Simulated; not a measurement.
Cell and atoms of molten Ti60O117: The frame is taken from the liquid, at a set temperature of 2600 K (mean kinetic temperature of the stretch 2634 K), run with the CHGNet potential and a short-range wall. O atoms were pushed apart under 1.9 Å during the dynamics, to hinder bonds among them. The volume is set by the preparation, not predicted. It is a model cell: composition and starting density were chosen by hand, and all elements were melted together. Formal charges leave 6 electrons over. Levels lie close to the Fermi energy in this frame, and no moments were tried. The stretch lasted under a few ps.

```
CELL_PARAMETERS angstrom
     12.84836     0.00000     0.00000
      0.00000    12.84836     0.00000
      0.00000     0.00000    12.84836
ATOMIC_POSITIONS crystal
  Ti 0.49449 0.66654 0.29107
  Ti 0.96595 0.59355 0.46524
  Ti 0.31913 0.29836 0.59919
  Ti 0.71505 0.61934 0.35922
  Ti 0.48453 0.46233 0.16132
  Ti 0.71002 0.48344 0.54654
  Ti 0.37365 0.82665 0.06727
  Ti 0.63817 0.25424 0.11837
  Ti 0.58657 0.76758 0.77875
  Ti 0.70040 0.84589 0.99325
  Ti 0.51789 0.12254 0.50144
  Ti 0.56684 0.27198 0.70311
  Ti 0.42068 0.59215 0.94996
  Ti 0.42995 0.88771 0.33002
  Ti 0.14999 0.96808 0.87197
  Ti 0.21128 0.45928 0.12495
  Ti 0.21815 0.98205 0.38561
  Ti 0.81684 0.16803 0.27172
  Ti 0.05095 0.61123 0.23928
  Ti 0.82051 0.64395 0.17476
  Ti 0.12211 0.82902 0.14575
  Ti 0.59346 0.34407 0.37421
  Ti 0.52997 0.64590 0.54004
  Ti 0.04077 0.04290 0.26390
  Ti 0.66708 0.94295 0.40288
  Ti 0.62398 0.02240 0.14738
  Ti 0.34620 0.25147 0.06747
  Ti 0.10652 0.63703 0.01102
  Ti 0.67621 0.54289 0.01132
  Ti 0.93119 0.97281 0.01358
  Ti 0.80239 0.32619 0.74143
  Ti 0.06247 0.27386 0.18969
  Ti 0.31950 0.41086 0.32361
  Ti 0.10754 0.18218 0.00230
  Ti 0.29744 0.54996 0.49527
  Ti 0.42067 0.89026 0.57000
  Ti 0.92601 0.01072 0.71725
  Ti 0.86771 0.82480 0.80827
  Ti 0.05955 0.41794 0.58961
  Ti 0.14399 0.24031 0.45902
  Ti 0.01449 0.86221 0.50841
  Ti 0.23721 0.48431 0.79351
  Ti 0.21582 0.07473 0.64791
  Ti 0.87022 0.54187 0.85564
  Ti 0.63271 0.52330 0.77038
  Ti 0.28060 0.27368 0.87891
  Ti 0.85856 0.43579 0.15136
  Ti 0.84417 0.25587 0.96788
  Ti 0.79506 0.76035 0.54759
  Ti 0.25174 0.74502 0.53937
  Ti 0.87189 0.87636 0.24251
  Ti 0.05139 0.62695 0.76174
  Ti 0.39419 0.16941 0.30346
  Ti 0.36931 0.92291 0.78744
  Ti 0.01239 0.31725 0.82626
  Ti 0.27691 0.71611 0.76003
  Ti 0.75446 0.20684 0.51921
  Ti 0.63438 0.03330 0.71737
  Ti 0.51112 0.06825 0.93163
  Ti 0.95928 0.13744 0.50443
  O  0.78884 0.25337 0.39178
  O  0.24738 0.82709 0.06041
  O  0.33663 0.83125 0.43185
  O  0.62488 0.75170 0.90768
  O  0.74113 0.07362 0.42203
  O  0.62451 0.47232 0.13267
  O  0.92677 0.94680 0.87953
  O  0.76629 0.80272 0.67506
  O  0.39125 0.81663 0.22124
  O  0.55386 0.52365 0.89760
  O  0.93684 0.33738 0.23617
  O  0.83409 0.56649 0.45409
  O  0.17701 0.31657 0.10354
  O  0.52271 0.99548 0.23800
  O  0.80997 0.50402 0.25316
  O  0.61946 0.00684 0.90400
  O  0.00076 0.68164 0.35224
  O  0.69310 0.23129 0.72970
  O  0.27224 0.15388 0.00712
  O  0.81427 0.08439 0.59351
  O  0.39546 0.59893 0.22401
  O  0.22900 0.57661 0.03356
  O  0.77662 0.01526 0.78817
  O  0.86961 0.38731 0.85612
  O  0.01214 0.90153 0.17675
  O  0.16545 0.10464 0.33720
  O  0.09208 0.13731 0.55314
  O  0.78626 0.71694 0.32812
  O  0.28382 0.25773 0.35661
  O  0.51841 0.97922 0.46896
  O  0.17594 0.35548 0.53598
  O  0.15051 0.70430 0.66836
  O  0.16421 0.63349 0.86130
  O  0.64719 0.87980 0.11184
  O  0.67580 0.44655 0.41163
  O  0.63749 0.13231 0.62307
  O  0.99572 0.28391 0.99392
  O  0.29330 0.99591 0.54236
  O  0.07873 0.45501 0.78794
  O  0.21640 0.50172 0.65167
  O  0.36167 0.19757 0.46870
  O  0.75055 0.35504 0.56911
  O  0.93546 0.87369 0.36514
  O  0.97016 0.60933 0.90587
  O  0.87383 0.60538 0.73650
  O  0.16524 0.86187 0.48282
  O  0.43874 0.78238 0.82127
  O  0.44519 0.24161 0.62741
  O  0.43503 0.98988 0.66914
  O  0.00774 0.55260 0.60200
  O  0.95832 0.17686 0.30004
  O  0.63004 0.64412 0.25020
  O  0.47534 0.40694 0.31116
  O  0.09864 0.03746 0.99673
  O  0.40331 0.22405 0.93581
  O  0.15096 0.70285 0.20868
  O  0.82996 0.90933 0.07083
  O  0.50597 0.34594 0.07800
  O  0.38732 0.49310 0.04573
  O  0.75044 0.46205 0.71717
  O  0.27839 0.04986 0.77582
  O  0.93273 0.26724 0.47715
  O  0.52437 0.59560 0.40697
  O  0.52574 0.79502 0.37478
  O  0.02737 0.98886 0.42370
  O  0.21165 0.24891 0.65294
  O  0.15157 0.50613 0.24421
  O  0.94810 0.74020 0.54551
  O  0.80156 0.30249 0.13728
  O  0.08061 0.13922 0.14764
  O  0.86933 0.09234 0.02400
  O  0.56599 0.12537 0.07855
  O  0.78785 0.47526 0.02773
  O  0.38479 0.16634 0.17130
  O  0.70525 0.26808 0.99244
  O  0.99311 0.76627 0.77664
  O  0.33556 0.80585 0.64504
  O  0.74102 0.67498 0.06553
  O  0.42670 0.95109 0.98771
  O  0.75996 0.89568 0.48587
  O  0.34910 0.57461 0.81625
  O  0.62160 0.90230 0.72327
  O  0.36612 0.03981 0.36057
  O  0.88388 0.21501 0.81886
  O  0.59587 0.36737 0.79864
  O  0.95827 0.92567 0.63178
  O  0.51630 0.11927 0.79119
  O  0.02942 0.46715 0.44072
  O  0.32395 0.34397 0.77171
  O  0.74217 0.90293 0.28400
  O  0.63720 0.29880 0.25201
  O  0.37875 0.41628 0.51860
  O  0.01889 0.54808 0.09269
  O  0.30679 0.53519 0.36056
  O  0.67838 0.67252 0.49799
  O  0.24143 0.85934 0.80952
  O  0.55810 0.63581 0.72123
  O  0.88948 0.03621 0.23924
  O  0.53573 0.18365 0.36332
  O  0.73740 0.56491 0.88247
  O  0.08921 0.03949 0.73747
  O  0.60380 0.51436 0.60320
  O  0.18192 0.63365 0.49304
  O  0.91248 0.73102 0.17986
  O  0.26482 0.39146 0.94287
  O  0.82494 0.78409 0.93385
  O  0.37799 0.64222 0.55084
  O  0.51082 0.77574 0.58190
  O  0.04974 0.76888 0.03814
  O  0.60529 0.27691 0.50195
  O  0.09391 0.28694 0.32887
  O  0.94043 0.35625 0.66066
  O  0.32904 0.38666 0.18297
  O  0.19881 0.91153 0.25992
  O  0.14462 0.23523 0.88037
  O  0.71545 0.12643 0.19402
  O  0.42922 0.71663 0.01911
```

Computed with PBE, scalar-relativistic without spin-orbit coupling (plane waves to 420 eV, PAW). Sampling: the zone centre alone; Fermi-Dirac width 0.1 eV; no spin polarisation. One k-point is coarse where levels lie close to the Fermi energy, as here: forces can move by some tenths of an eV/Å on a denser mesh.

Q: What static pressure (without the ions' kinetic part) does the frame have on this sampling and cutoff?

A: 43.1 kbar

Q: Which atoms bear the largest forces, and how large is the r.m.s. force component?

A: Ti6 (8.96 eV/Å along [0.92, -0.16, -0.34]), Ti37 (8.32 eV/Å along [-0.41, 0.72, 0.56]), O162 (7.46 eV/Å along [-0.93, 0.12, 0.34]), O126 (6.85 eV/Å along [-0.33, -0.85, 0.42]), O96 (6.63 eV/Å along [-0.48, -0.20, -0.85]), Ti7 (6.48 eV/Å along [0.69, 0.65, 0.33]), Ti58 (6.32 eV/Å along [0.35, 0.32, 0.88]), Ti35 (6.29 eV/Å along [-0.13, -0.85, 0.50]). The r.m.s. component is 1.86 eV/Å.
